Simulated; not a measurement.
The starting structures come from a database of crystals and need not be the phases stable at ambient conditions.

By PBEsol, the system below comes out a metal.

Number of open channels of spin up (imposed ferromagnetic order) at the Fermi level over the two-dimensional zone of Fe13Ge3 (Pm-3m, not sure to be the ambient phase, 16 atoms a cell, 12.0 Å³ an atom, -11 GPa at this level), current along the normal of (001), in fractions of the in-plane reciprocal vectors; no spin-orbit coupling.

Calculation: PBEsol (plane waves, PAW).

```
|6644204999402446|
|6444406898604444|
|2446226999622644|
|2242222696222242|
|2002224444422200|
|6466244444442664|
|9989644404446989|
|9999944040449999|
|9989644404446989|
|6466244444442664|
|2002224444422200|
|2242222696222242|
|2446226999622644|
|6444406898604444|
|6644204999402446|
|6662226999622266|
```
Scale: ten equal steps from 1 (start of '0') to 6 (end of '9'), in the order '0123456789'; x runs from -0.500 to 0.438, y from -0.500 (bottom) to 0.438 (top).

Q: The cell's area is 33.24 Å². Estimate the mean number of channels and the conductance per area of one spin.

A: Mean 3.29 channels, 0 % of the zone closed; G/A = 3.874 × 10⁻⁵ S × 3.29 / 33.24 Å² = 0.38 × 10¹⁵ S/m².
